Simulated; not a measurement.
Start of a relaxation of AlN-ML on BP-ML (BP-ML is planar boron phosphide; BP-ML and AlN-ML a predicted or substrate-bound sheet, here free; layers strained to one cell):

```xyz
4
Lattice="3.2058 0.0000 0.0000 -1.6029 2.7763 0.0000 0.0000 0.0000 21.3500" Properties=species:S:1:pos:R:3 pbc="T T T"
B      0.0000     1.8508     9.0000
P      1.6029     0.9254     9.0000
Al     0.0000     0.0000    12.3500
N      1.6029     0.9254    12.3500
```

Computed with PBE (plane waves to 420 eV, PAW). Scalar-relativistic, without spin–orbit coupling. Its k-point mesh 12×12×1, Fermi–Dirac width 0.01 eV. A dipole correction is on.

Without a dispersion term the force test is met over a range of spacings. Held fixed: the whole cell; free forces relaxed under 0.012 eV/Å.

Question: What does it relax into, and how much energy is released?

Answer: The energy falls by 0.110 eV, and the end has space group P3m1, which the start had and the run cannot lower; the largest move of an atom within the cell is 0.685 Å (B1).

```xyz
4
Lattice="3.2058 0.0000 0.0000 -1.6029 2.7763 0.0000 0.0000 0.0000 21.3500" Properties=species:S:1:pos:R:3 pbc="T T T"
B      0.0000     1.8509     8.3149
P      1.6029     0.9254     8.3159
Al     0.0000     0.0000    13.0342
N      1.6029     0.9254    13.0350
```
